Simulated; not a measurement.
**Defect calculation: Mn on the Ru site in hcp Ru**

The numbers are results of PBE, PAW (plane waves to 420 eV), not measurements. Cell and caveats: 48-site cell; 4×4×4 shifted k-points; start: the Ru site; no Hubbard U; energies good to tenths of an eV; the relaxation kept the symmetry of the starting site; flagged in the runs: a host that isn't quite at rest in this cell.

Neighbours after relaxation, in Å: of the Mn atom: Ru 2.64, Ru 2.64, Ru 2.64, Ru 2.64, Ru 2.64, Ru 2.64, Ru 2.70, Ru 2.70 (the shell may go on).

Formation energies E_f are those of the neutral cell. Chemical conditions: host crystal and elements as references (Δμ(Ru) = 0.00 eV, Δμ(Mn) = 0.00 eV; Mn taken from its element, since no compound that bounds it was computed at this level; only phases computed here count, gases as isolated molecules at 0 K). Reference phases: Mn: fcc-type Mn, layered antiferromagnet, Ru: hcp Ru.

```csv
charge,moment (μB),largest move off a lattice site (Å),"E_f, host crystal and elements as references (eV)"
0,1.0,0.02,0.02
```

Starting moments that weren't kept: charge 0 began with 4 μB and ended with 1.0.

Flagged in the runs: a host that isn't quite at rest in this cell.

All states together cost about 90 core-minutes (a rough figure).
